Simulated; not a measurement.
Surface: Si(100) surface of dimers buckled in the p(2x2) pattern, one row of 4 dimers, 5 layers, bottom layer H-capped and fixed; cell 7.7 x 15.3 Å; about 6 Å thick over the host's atoms, 24 atoms held; the lower dihydride is canted and the layers over it are shifted sideways by a few tenths of an Å, alike in all states. Level of theory: PBE-D3(BJ) (plane waves to 420 eV, PAW). Sampling: 2x1x1 k points. The slab states were run without spin polarisation. No Hubbard U. A thicker slab, a larger cell or a denser mesh can move such energies by a tenth of an eV or more. All energies are electronic energies at 0 K, without vibrations. Each state was relaxed from one prepared geometry.

One TiF4 a cell is brought to Si(100) with buckled dimers. Relaxed result near the molecule:

```
atom     x (Å)  y (Å)   z (Å)
------  ------  -----  ------
Si(28)   1.707  8.320   7.608
Si(30)  -3.550  8.311   7.536
Ti(a0)   1.314  8.297  10.133
F(a1)   -3.031  8.292   9.085
F(a2)    2.052  6.775  10.637
F(a3)   -0.422  8.326  10.399
F(a4)    2.107  9.781  10.662
```

Question: What is the energy change on arrival against the free TiF4 and the slab before, and how much of it is dispersion?

Answer: -1.33 eV (negative: bound); the D3 term gives -0.24 eV of it. Bonds to the surface: Si(28)-Ti(a0) 2.56 Å, Si(30)-F(a1) 1.63 Å. A bond of the molecule or of the site has already stretched, broken or formed on arrival.

Here TiF4 is the monomer.
